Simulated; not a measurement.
This concerns the surface energy of the Ag(111) slab, the mean of its two faces. Reaction: 6 Ag (fcc) → cell A.

A: a slab of Ag (fcc, Fm-3m) cut along (111), 6 atoms, hexagonal cell of 2.93 Å (7.5 Å²), symmetry P-3m1 within 0.02 Å, 11.9 Å thick under 16 Å of vacuum, in-plane vectors held at the crystal's; planes from bottom to top: Ag × 6; all atoms within 0.5 Å of the crystal's sites, in a cell too small to show a reconstruction; spin state with PBE: run without spin.

Setting: static, neutral cells (PAW) whose structures rest at the PBE level. The program runs with its PAW set soft_1. Other levels take these structures. The lattices are those relaxed with PBE, so at other levels the solids can be strained, which adds to the spread. A dispersion term was computed beside PBE (D3(BJ)) and r2SCAN (D4) only, and is taken off here, so that no level shown includes one.

Measured surface energy, not of this face alone: 1.25 J/m² (liquid surface tension extrapolated to 0 K by a phenomenological method; average over faces; as tabulated in Patra and co-workers, 2017, arXiv:1702.08515). It is no value for one ideal face, so it sets the scale and ranks no level.

What do the levels (PBE, LDA, PBEsol, RPBE, r2SCAN) give beside the measured value?


| Method | computed (J/m²) | computed less measured |
|---|---|---|
| PBE | 0.74 | -0.51 |
| LDA | 1.13 | -0.12 |
| PBEsol | 0.99 | -0.26 |
| RPBE | 0.55 | -0.70 |
| r2SCAN | 0.91 | -0.34 |

The levels shown span 0.58 J/m², from RPBE (0.55) to LDA (1.13).
